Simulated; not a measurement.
The decay constant κ of evanescent states in the gap governs leakage through a thin film.

```
CELL_PARAMETERS angstrom
      3.49664     0.00000     0.00000
      0.00000    13.70201     0.00000
      1.74832     0.00000     3.02818
ATOMIC_POSITIONS crystal
  Te 0.33333 0.38262 0.33333
  Te 0.66667 0.61738 0.66667
  Te 0.66667 0.88262 0.66667
  Te 0.33333 0.11738 0.33333
  Mo 0.33333 0.75000 0.33333
  Mo 0.66667 0.25000 0.66667
```

Space group of this cell: P6_3/mmc. The cell was relaxed by PBE-D3(BJ); by r2SCAN its mean pressure is 3.1 GPa.

Transport runs along the normal of the first two printed cell vectors, the (100) plane of the conventional cell.

The gap is the functional's own, uncorrected, and κ follows it; spin-orbit coupling is left out. Mid-gap values are interpolated between the computed energies.

Task: Compute, with r2SCAN run with an electronic-structure code, the band gap and the smallest decay constant κ at mid-gap.

Result: Gap 0.70 eV on a 10×4×10 mesh; κ = 0.169 1/Å, at the zone centre. At the nearest computed energy, 0.375 eV above the valence band top, the slowest states at the zone centre and at (0.200, 0.000) of the in-plane reciprocal vectors are nearly level, both with κ = 0.17 1/Å.
